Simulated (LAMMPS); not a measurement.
Atomistic model of a slab of Pt (fcc) cut on the (111) plane, one half shifted rigidly along [1-10] and [11-2] of the cubic cell, atoms relaxed along the normal alone.

Computed with classical force field (static), pair style eam, the elements' _u3.eam files (universal-3 set of Foiles, Baskes and Daw) (LAMMPS).

Fault energy γ (mJ/m²); x and y are the two shifts in Å.
```
|  .:=+++=:.  |
|  ..:::::..  |
|:::..   ..:::|
|++=:.   .:=++|
|##*=:. .:=*##|
|@@#+-:.:-+#@@|
|@@%*=:.:=*%@@|
|@@#+-...-+#@@|
|##*=:. .:=*##|
|++=:.   .:=++|
|:::..   ..:::|
|  ..:::::..  |
|  .:=+++=:.  |
| .:=*###*=:. |
|.:-+#@@@#+-:.|
|.:=*%@@@%*=:.|
|..-+#@@@#+-..|
| .:=*###*=:. |
|  .:=+++=:.  |
```
Scale: ten equal steps from 0 (start of ' ') to 850 (end of '@'), in the order ' .:-=+*#%@'; x runs from 0.000 to 2.77, y from 0.000 (bottom) to 4.80 (top).

The data show:
- largest energy on the surface: 850 mJ/m²
- largest energy on the line along [1-10]: 458 mJ/m²
- intrinsic stacking-fault energy (shift of a/6<112>): 15 mJ/m²
- unstable stacking-fault energy on the way there: 136 mJ/m²
